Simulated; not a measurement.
The reference is Yb in the fcc (Cu type) structure (space group Fm-3m, No. 225; a = 5.067 Å).

The values are results of PBEsol, PAW, 420 eV (no spin-orbit coupling), earlier PAW set, not measurements.

Before the change:

| Property | Value |
|---|---|
| Volume per atom | 32.52 Å³ |

Modification: a hydrostatic pressure of 60 GPa.

Task: What happens to the volume per atom?

Result: The volume per atom shrinks by 17.05 Å³ to 15.47 Å³.

The state of the 4f shell was not checked for lower solutions. Load acts through the strain it causes; cell and atoms are relaxed under it. Stability against distortions was not tested. Competing high-pressure phases were not computed. Starting moments died away, wholly or in part, for the base; another magnetic solution may exist. The final runs are not spin-polarised.
